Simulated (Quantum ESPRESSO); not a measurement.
Input and output of a self-consistent single point for CuZn (Pm-3m, 2 atoms in the cell) (Quantum ESPRESSO).

Computed with PBE, SSSP 1.1.2 efficiency (PBE) pseudopotentials (plane waves; Quantum ESPRESSO 7.5).

The change in words: parallel starting moments (0 0.25 μB); nspin: default → 2. Reference geometry:
```
CuZn
1.0
    2.95000     0.00000     0.00000
    0.00000     2.95000     0.00000
    0.00000     0.00000     2.95000
Zn Cu
1 1
Direct
  0.50000   0.50000   0.50000
  0.00000   0.00000   0.00000
```

Reference input (self-consistent single point, DFT, PBE, plane waves, SSSP 1.1.2 efficiency (PBE) pseudopotentials): ecutwfc = 50 Ry; ecutrho = 400 Ry; occupations = smearing; smearing = mp; degauss = 0.0073499 Ry; potentials = {Zn: Zn_pbe_v1.uspp.F.UPF, Cu: Cu_pbe_v1.2.uspp.F.UPF}; K_POINTS = automatic 11 11 11 1 1 1; conv_thr = 1e-09 Ry; mixing_beta = 0.7. This run's input differs from it in these lines:

```diff
@@ -17,2 +17,4 @@
  degauss = 0.0073499
+ nspin = 2
+ starting_magnetization(2) = 0.013
 /
```

Log, with long lists cut:

```
     Self-consistent Calculation

     iteration #  1     ecut=    50.00 Ry     beta= 0.70

     total energy              =    -858.92372778 Ry
     estimated scf accuracy    <       8.78920624 Ry

     total magnetization       =     0.01 Bohr mag/cell
     absolute magnetization    =     0.03 Bohr mag/cell

     iteration #  2     ecut=    50.00 Ry     beta= 0.70

     total energy              =    -858.89818958 Ry
     estimated scf accuracy    <      40.70306044 Ry

     total magnetization       =     0.04 Bohr mag/cell
     absolute magnetization    =     0.06 Bohr mag/cell

     iteration #  3     ecut=    50.00 Ry     beta= 0.70

   [... lines left out ...]
     absolute magnetization    =     0.01 Bohr mag/cell

   [... 10 blocks of this kind left out ...]

     iteration # 14     ecut=    50.00 Ry     beta= 0.70

     total energy              =    -865.35126486 Ry
     estimated scf accuracy    <          8.0E-09 Ry

     total magnetization       =    -0.00 Bohr mag/cell
     absolute magnetization    =     0.00 Bohr mag/cell

     iteration # 15     ecut=    50.00 Ry     beta= 0.70

     Magnetic moment per site  (integrated on atomic sphere of radius R)
     atom   1 (R=0.357)  charge= 18.5673  magn= -0.0000
     atom   2 (R=0.357)  charge= 17.7856  magn= -0.0000
     End of self-consistent calculation

     Number of k-points >= 100: set verbosity='high' to print the bands.

     the Fermi energy is    15.7063 ev

!    total energy              =    -865.35126486 Ry
     estimated scf accuracy    <          6.9E-10 Ry
     smearing contrib. (-TS)   =      -0.00002005 Ry
     internal energy E=F+TS    =    -865.35124481 Ry

     total magnetization       =    -0.00 Bohr mag/cell
     absolute magnetization    =     0.00 Bohr mag/cell

     convergence has been achieved in  15 iterations

     Forces acting on atoms (cartesian axes, Ry/au):

     atom    1 type  1   force =     0.00000000    0.00000000    0.00000000
     atom    2 type  2   force =     0.00000000    0.00000000    0.00000000

     Total force =     0.000000     Total SCF correction =     0.000000

          total   stress  (Ry/bohr**3)                   (kbar)     P=        9.78
   0.00006648   0.00000000   0.00000000            9.78        0.00        0.00
   0.00000000   0.00006648   0.00000000            0.00        9.78        0.00
   0.00000000   0.00000000   0.00006648            0.00        0.00        9.78

   JOB DONE.
```

The run converged in 15 iterations. Against the reference run the free energy is nearly the same (within 1 meV/atom) and the pressure goes from 0.84 to 0.98 GPa. The starting moment vanishes, so both runs describe the same non-magnetic state, and the pressure difference is numerical, not an effect of magnetism.

The starting cell has typed, rounded lattice constants, without a prior relaxation at this level.

Cost on one core of a shared machine: roughly 50 s.
